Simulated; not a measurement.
## diamond-structure Ge (Fd-3m): a fit under hydrostatic pressure (compression only)

Cell and atoms relaxed with PBEsol to each stress σ (compression positive); gaps by r2SCAN with spin-orbit coupling, rigid bands (plane waves, PAW). Unloaded cell: a = 4.014 Å, b = 4.014 Å, c = 4.014 Å, α = 60.00°, β = 60.00°, γ = 60.00°.

| σ (GPa) | ln(V/V₀) (%) | gap (eV) |
|---|---|---|
| 0 | 0 | 0.258 |
| 1.40 | -2.07 | 0.409 |
| 5.60 | -7.12 | 0.584 |
| 8.40 | -9.94 | 0.553 |

**Question.** Fit E_g = 0.258 eV + aσ + bσ² and ε = cσ + dσ² to the loaded rows by least squares.

**Answer.** a = 0.110 eV/GPa, b = -0.00898 eV/GPa²; c = -1.48 %/GPa, d = 0.0351 %/GPa².

**Question.** One run was withheld, at σ = 2.80 GPa. Predict its gap and its ln(V/V₀), then set them beside the run.

**Answer.** E_g = 0.258 + (0.110)(2.80) + (-0.00898)(2.80)² = 0.496 eV and ε = (-1.48)(2.80) + (0.0351)(2.80)² = -3.87 %. The run gave 0.472 eV and -3.91 %, misses of 0.024 eV and 0.04 percentage points.

The lowest conduction valley changes along the series: the electrons' density-of-states mass at 300 K is 0.08 electron masses unloaded, 0.58 at 1.40 GPa and 1.07 at 5.60 GPa. The light unloaded mass shows that this level puts the Γ valley lowest there; in real germanium the L valley is lowest already without load, so the first change of valley is an error of the level. The gap therefore has kinks, and the quadratic is only a smooth interpolation across them, so a and b aren't the pressure coefficients of any one valley.

Gaps are resolved to about 0.01 eV; third decimals are kept for the arithmetic. Every relaxation keeps the diamond-structure phase (space group Fd-3m under this load), so a transition, a distortion that breaks the symmetry or fracture can't show.
